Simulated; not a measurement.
Migration barriers: interstitial Cu in zinc-blende CuBr, charge state +1

Defect: interstitial Cu in zinc-blende CuBr, charge state +1. Calculation: PBE, PAW (plane waves to 420 eV).

64-site cell at the relaxed PBE lattice, one k-point at (0.250, 0.250, 0.250), smearing 0.05 eV, spin-restricted, no finite-size correction. Energies are static. PBE gaps are too small, and in this host the defect's levels may merge with the bands. The charge state is imposed; whether it is stable for some Fermi level was not computed. Sites that were not tried may lie lower.

Barriers: single points on a 2×2×2 k-point mesh shifted by half a step at the bands' geometries.

```tsv
Route	Start site over the lowest site run (eV)	Hop (Å)	Forward barrier (eV)	Backward barrier (eV)	Neighbours at the start	Neighbours at the saddle	Saddle order	Forward, on the band's own sampling (eV)
a concerted move, in which Cu travels most	0.25	2.54	0.15	0.15	Br at 2.48, Br at 2.55, Br at 2.56; Cu at 2.56, 2 Cu at 2.58, Cu at 2.67 Å	2 Br at 2.28; Cu at 2.60 Å	first order	0.16
a concerted move, in which Cu travels most	0.25	1.75	0.20	0.20	2 Br at 2.42, Br at 2.50, Br at 2.80; Cu at 2.57 Å	Br at 2.42, 2 Br at 2.46, Br at 2.83; Cu at 2.49 Å	first order	0.20
```

Paths come from nudged elastic bands with a climbing image.   1 more band(s) gave no usable saddle point.
